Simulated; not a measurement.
Consider ZnS in the wurtzite structure (space group P6_3mc, No. 186; a = 3.845 Å, c = 6.306 Å). Axes: x lies along a and z along c of the hexagonal cell.

Calculations: DFT with PBE, PAW potentials and a 420 eV plane-wave cutoff, without spin-orbit coupling, earlier PAW set.

Base values:

The band gap comes out as 2.07 eV.

Modification: a free-standing slab of 2 layers (8 atoms, 4 a layer) is cut normal to the y axis, with 15 Å of vacuum and the in-plane cell held at bulk.

Q: How does this affect the gap character?

A: The gap character is direct at Γ.

Q: Predict the new band gap.

A: The band gap grows by 0.273 eV (2.07 eV → 2.35 eV).

Stability against distortions was not tested. Labels are those of the standard path for the cell's own space group.
